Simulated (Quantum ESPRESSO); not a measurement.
Output of a Quantum ESPRESSO run (abridged):

```
     Message from routine setup:
     using ibrav=0 with symmetry is DISCOURAGED, use correct ibrav instead
     G-vector sticks info
     --------------------
     sticks:   dense  smooth     PW     G-vecs:    dense   smooth      PW
     Sum        2947    2947    803               149145   149145   21219

     bravais-lattice index     =            0
     lattice parameter (alat)  =       7.9200  a.u.
     unit-cell volume          =    1408.3517 (a.u.)^3
     number of atoms/cell      =            8
     number of atomic types    =            3
     number of electrons       =       112.00
     number of Kohn-Sham states=           67
     kinetic-energy cutoff     =      85.0000  Ry
     charge density cutoff     =     340.0000  Ry
     scf convergence threshold =      1.0E-10
     mixing beta               =       0.7000
     number of iterations used =            8  plain     mixing
     Exchange-correlation= PBESOL
                           (   1   4  10   8   0   0   0)

     crystal axes: (cart. coord. in units of alat)
               a(1) = (   1.000000   0.000000   0.000000 )
               a(2) = (   0.000000   1.003065   1.413115 )
               a(3) = (   0.000000  -1.003065   1.413115 )

     reciprocal axes: (cart. coord. in units 2 pi/alat)
               b(1) = (  1.000000  0.000000 -0.000000 )
               b(2) = ( -0.000000  0.498472  0.353828 )
               b(3) = (  0.000000 -0.498472  0.353828 )

     ./Ga.upf
     Pseudo is Norm-conserving + core correction, Zval = 13.0
     Using radial grid of 1902 points,  6 beta functions with:

     ./Bi.upf
     Pseudo is Norm-conserving + core correction, Zval = 15.0
     Using radial grid of 1474 points,  8 beta functions with:

     ./As.upf
     Pseudo is Norm-conserving + core correction, Zval = 15.0
     Using radial grid of 1342 points,  6 beta functions with:

     atomic species   valence    mass     pseudopotential
   [... lines left out ...]

   Crystallographic axes

     site n.     atom                  positions (cryst. coord.)
         1        Ga     tau(   1) = (  0.5000000  0.3609300  0.3609300  )
         2        Ga     tau(   2) = (  0.0000000  0.3671000  0.8943600  )
         3        Ga     tau(   3) = (  0.0000000  0.8943600  0.3671000  )
         4        Ga     tau(   4) = (  0.5000000  0.8761400  0.8761400  )
         5        Bi     tau(   5) = (  0.0000000  0.5012900  0.5012900  )
         6        As     tau(   6) = (  0.0000000  0.0004800  0.0004800  )
         7        As     tau(   7) = (  0.5000000  0.0000600  0.4996400  )
         8        As     tau(   8) = (  0.5000000  0.4996400  0.0000600  )

     number of k points=    12  Marzari-Vanderbilt smearing, width (Ry)=  0.0147
                       cart. coord. in units 2pi/alat
        k(    1) = (   0.0000000   0.0000000   0.0000000), wk =   0.0444444
        k(    2) = (   0.0000000  -0.1661574   0.1179427), wk =   0.1777778
        k(    3) = (   0.0000000   0.0000000   0.2358854), wk =   0.0888889
   [... 9 lines left out ...]

     Dense  grid:   149145 G-vectors     FFT dimensions: (  48,  81,  81)

     Initial potential from superposition of free atoms

     starting charge     111.9888, renormalised to     112.0000
     Self-consistent Calculation

     iteration #  1     ecut=    85.00 Ry     beta= 0.70
     Davidson diagonalization with overlap

---- Real-time Memory Report at c_bands before calling an iterative solver
           407 MiB given to the printing process from OS
           364 MiB allocation reported by mallinfo(arena+hblkhd)
------------------
     ethr =  1.00E-02,  avg # of iterations =  4.2

     Threshold (ethr) on eigenvalues was too large:
     Diagonalizing with lowered threshold

     Davidson diagonalization with overlap

---- Real-time Memory Report at c_bands before calling an iterative solver
           474 MiB given to the printing process from OS
           382 MiB allocation reported by mallinfo(arena+hblkhd)
------------------
     ethr =  1.30E-04,  avg # of iterations =  6.0

     total energy              =   -1409.82494100 Ry
     estimated scf accuracy    <       0.15165148 Ry

     iteration #  2     ecut=    85.00 Ry     beta= 0.70
     Davidson diagonalization with overlap

   [... lines left out ...]
------------------
     ethr =  3.42E-05,  avg # of iterations =  2.9

     total energy              =   -1409.85393262 Ry
     estimated scf accuracy    <       0.00950425 Ry

   [... 7 blocks of this kind left out ...]

     iteration # 11     ecut=    85.00 Ry     beta= 0.70
     Davidson diagonalization with overlap

---- Real-time Memory Report at c_bands before calling an iterative solver
           512 MiB given to the printing process from OS
           451 MiB allocation reported by mallinfo(arena+hblkhd)
------------------
     ethr =  2.61E-12,  avg # of iterations =  3.1

     total energy              =   -1409.85706975 Ry
     estimated scf accuracy    <          3.3E-10 Ry

     iteration # 12     ecut=    85.00 Ry     beta= 0.70
     Davidson diagonalization with overlap

---- Real-time Memory Report at c_bands before calling an iterative solver
           512 MiB given to the printing process from OS
           451 MiB allocation reported by mallinfo(arena+hblkhd)
------------------
     ethr =  2.95E-13,  avg # of iterations =  3.2
     End of self-consistent calculation

          k = 0.0000 0.0000 0.0000 ( 18641 PWs)   bands (ev):

   -27.5972 -27.5945 -27.5876 -27.5771 -27.5758 -27.5587 -27.5583 -27.5556
   -27.5555 -27.5455 -27.5450 -27.5383 -27.5383 -27.5357 -27.5355 -14.2854
   -14.2830 -14.2821 -14.2480 -14.2325  -7.2097  -7.1907  -7.1723  -7.1415
    -7.1337  -7.0531  -7.0429  -7.0222  -6.9960  -6.9949  -6.9939  -6.9665
    -6.9602  -6.9597  -6.9525  -6.8809  -6.8779  -6.8394  -6.8178  -6.8075
    -4.4628  -3.0387  -2.9941  -2.3968   1.2129   1.4171   1.6005   5.2648
     5.2689   6.4007   6.6315   6.6816   6.8609   7.0706   7.8719   7.9597
     8.1545   8.2485   8.4107   9.1167   9.1862  11.2002  11.2417  11.2474
    12.0154  12.0604  12.2202

     occupation numbers
     1.0000   1.0000   1.0000   1.0000   1.0000   1.0000   1.0000   1.0000
     1.0000   1.0000   1.0000   1.0000   1.0000   1.0000   1.0000   1.0000
     1.0000   1.0000   1.0000   1.0000   1.0000   1.0000   1.0000   1.0000
     1.0000   1.0000   1.0000   1.0000   1.0000   1.0000   1.0000   1.0000
     1.0000   1.0000   1.0000   1.0000   1.0000   1.0000   1.0000   1.0000
     1.0000   1.0000   1.0000   1.0000   1.0000   1.0000   1.0000   1.0000
     1.0000   1.0000   1.0000   1.0000   1.0000   1.0000   1.0187   0.7916
     0.1601   0.0405   0.0014   0.0000   0.0000   0.0000   0.0000   0.0000
     0.0000   0.0000   0.0000

          k = 0.0000-0.1662 0.1179 ( 18672 PWs)   bands (ev):

   -27.5972 -27.5945 -27.5876 -27.5771 -27.5758 -27.5586 -27.5584 -27.5555
   -27.5555 -27.5453 -27.5451 -27.5383 -27.5383 -27.5356 -27.5355 -14.2854
   -14.2830 -14.2821 -14.2480 -14.2325  -7.2084  -7.1901  -7.1720  -7.1412
    -7.1335  -7.0510  -7.0429  -7.0174  -7.0025  -6.9957  -6.9944  -6.9655
    -6.9612  -6.9580  -6.9540  -6.8834  -6.8786  -6.8402  -6.8180  -6.8075
    -4.1925  -3.5007  -2.9044  -2.5928   1.5434   1.6906   2.5581   4.6414
     4.9148   5.4566   5.5058   6.1555   6.7835   6.8152   7.6434   7.9510
     8.2255   8.8237   9.3161   9.8584  10.6430  11.6833  11.6847  11.7494
    12.1212  12.1726  12.2788

     occupation numbers
   [... lines left out ...]
     the Fermi energy is     8.0668 ev
!    total energy              =   -1409.85706975 Ry
   [... lines left out ...]

     The total energy is F=E-TS. E is the sum of the following terms:
     one-electron contribution =    -754.83496789 Ry
     hartree contribution      =     448.61533148 Ry
     xc contribution           =    -349.00164318 Ry
     ewald contribution        =    -754.63606357 Ry

     convergence has been achieved in  12 iterations

     Forces acting on atoms (cartesian axes, Ry/au):

     atom    1 type  1   force =     0.00000000    0.00000000   -0.00231138
     atom    2 type  1   force =     0.00000000   -0.00019154   -0.00109709
     atom    3 type  1   force =     0.00000000    0.00019154   -0.00109709
     atom    4 type  1   force =     0.00000000    0.00000000    0.00062138
     atom    5 type  2   force =     0.00000000    0.00000000    0.00147840
     atom    6 type  3   force =     0.00000000    0.00000000    0.00077288
     atom    7 type  3   force =     0.00000000    0.00082788    0.00081645
     atom    8 type  3   force =     0.00000000   -0.00082788    0.00081645

     Total force =     0.003701     Total SCF correction =     0.000067

          total   stress  (Ry/bohr**3)                   (kbar)     P=      -25.78
  -0.00017415   0.00000000   0.00000000          -25.62        0.00        0.00
   0.00000000  -0.00017869   0.00000000            0.00      -26.29        0.00
   0.00000000   0.00000000  -0.00017281            0.00        0.00      -25.42

   JOB DONE.
```

### Question
Write an input that gives this output.

### Answer
Other spellings and defaults could give the same log, and not every line can be read from it. The input that was run (DFT, PBEsol, plane waves, PseudoDojo standard norm-conserving (PBESOL) pseudopotentials):

```fortran
&CONTROL
   calculation = 'scf'
   prefix = 'run'
   outdir = './out'
   pseudo_dir = './'
   verbosity = 'high'
   tprnfor = .true.
   tstress = .true.
/
&SYSTEM
   ibrav = 0
   nat = 8
   ntyp = 3
   ecutwfc = 85
   occupations = 'smearing'
   smearing = 'marzari-vanderbilt'
   degauss = 0.0147
/
&ELECTRONS
   conv_thr = 1.0d-10
   mixing_beta = 0.7
/
ATOMIC_SPECIES
Ga    69.7230  Ga.upf
Bi   208.9804  Bi.upf
As    74.9216  As.upf
ATOMIC_POSITIONS {angstrom}
Ga    2.0955400000    0.0000000000    4.2752014128
Ga    0.0000000000   -2.2165614955    7.4709716208
Ga    0.0000000000    2.2165614955    7.4709716208
Ga    2.0955400000    0.0000000000   10.3778432544
Bi    0.0000000000    0.0000000000    5.9377599984
As    0.0000000000    0.0000000000    0.0056855808
As    2.0955400000   -2.1001968515    2.9594632560
As    2.0955400000    2.1001968515    2.9594632560
K_POINTS {automatic}
5 3 3  0 0 0
CELL_PARAMETERS {angstrom}
   4.1910800000     0.0000000000     0.0000000000
   0.0000000000     4.2039250000     5.9224800000
   0.0000000000    -4.2039250000     5.9224800000
```

The starting cell comes from a database of computed structures (which also holds hypothetical and non-ambient phases and stackings), without a prior relaxation at this level. The run gives no clean gap (levels at the Fermi energy touch, overlap or are partly filled at this smearing), which alone does not show that the compound is a metal.
